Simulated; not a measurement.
Functionals compared on O on the 1x1 (110) surface of zinc-blende InP (cut with top plane In + P), one in a 2x1 cell, started at the site 'top P', in the program (plane waves, PAW). The structure was relaxed with PBE; the other rows are single points on it, each with its references at the same level. Cutoff 420 eV (500 eV for r2SCAN). The points keep PBE's geometry, so the relaxation of a polaron and the settling of charge on one site are left out. HSE06 used the coarser mesh 2x3x1.

Host crystal: zinc-blende InP, with a band gap (PBE, scalar-relativistic without spin-orbit coupling).

Model: 21-atom slab, 8.9 Å thick at the start under the adsorbate (thin: gaps and levels are the slab's own), 3x4x1 mesh, Fermi-Dirac 0.01 eV, dipole correction, 8 atoms held, the rest relaxed; held to the start's symmetry, so lower structures may exist; spin-polarised, no spin-orbit, no U, no dispersion correction. The starting moment vanished. It is one chosen start, not shown to be the lowest state of the adsorbate. These notes are the PBE run's. r2SCAN: The program's check for a lower electronic state was not made. HSE06: The program's check for a lower electronic state was not made. Adsorption energies are against ½ O2(g). A negative adsorption energy means that the adsorbate is more stable on the surface than in its reference.

```json
[
 {"functional": "PBE", "adsorption energy (eV)": "-1.70", "magnetic moment of the cell (μB)": "0.00"},
 {"functional": "RPBE", "adsorption energy (eV)": "___", "magnetic moment of the cell (μB)": "0.00"},
 {"functional": "r2SCAN", "adsorption energy (eV)": "-1.66", "magnetic moment of the cell (μB)": "0.00"},
 {"functional": "HSE06", "adsorption energy (eV)": "-1.52", "magnetic moment of the cell (μB)": "0.00"}
]
```

Q: Complete the blanks.

A: 
- RPBE, adsorption energy (eV): -1.57

The program is a first-principles code.
